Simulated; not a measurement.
Start from SnO$_{2}$ (space group P4_2/nmc, No. 137; a = 3.5578 Å, c = 5.4027 Å; a hypothetical phase, not in the database extracts checked; a three-dimensional network of the tetragonal zirconia type).

It is then changed as follows: cell and atoms relaxed at a pressure of 10 GPa.

Levels (PAW): PBEsol (420 eV, without spin-orbit coupling); HSE06 (420 eV, scalar-relativistic without spin-orbit coupling).

The geometry is relaxed with PBEsol.

| Item | Result |
|---|---|
| PBEsol lowest conduction level above the VBM at special points | Γ 1.24 eV; Z 3.84 eV; X 4.93 eV |

Predict the lowest conduction level above the VBM at special points from HSE06.

The lowest conduction level above the VBM at special points changes from Γ 1.24 eV; Z 3.84 eV; X 4.93 eV to Γ 2.84 eV; Z 5.55 eV; X 6.76 eV.

Single points use the geometry relaxed with PBEsol. HSE06 was sampled on its mesh, a few special points and the semilocal edge points, so its gap is an upper bound. The levels and masses belong to the bands next to the band gap. Load acts through the strain it causes; cell and atoms are relaxed under it. Stability against distortions was not tested. No other phases were tried under pressure. No dispersion term is included in the PBEsol runs.
